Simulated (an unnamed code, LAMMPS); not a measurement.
Si well of 16 atomic layers along [001] in random Si0.5Ge0.5, Ge placed at random through the well at a nominal 5 % (this cell drew fewer Ge atoms than that)

Cell 16.85 × 16.85 × 55.32 Å, Si478Ge242, 720 atoms. Prepared with Tersoff's 1989 multicomponent potential (SiCGe.tersoff) run with LAMMPS: minimisation of the atomic positions in a fixed cell, which leaves this potential under a mean tension of 3.6 GPa.

That structure was relaxed on in the same fixed cell with PBE, support functions at accuracy medium on the grid of 370 eV run with the unnamed code. Basis: localised support functions (accuracy medium) on a full density matrix. k-points: zone centre alone; occupations: Fermi-Dirac, 0.010 eV; spin polarisation not allowed. Spin-orbit coupling is left out.

**Question.** What does DFT change in the classical structure, with the cell held fixed?

**Answer.** The energy falls by 0.4 meV an atom over 3 steps; atoms move by 0.014 Å root mean square, 0.04 Å at most.
```json
[
 {"quantity": "4-fold atoms (%)", "classical minimum": "100.0", "after DFT steps": "100.0"},
 {"quantity": "spread of bond angles (°)", "classical minimum": "1.2", "after DFT steps": "1.4"}
]
```
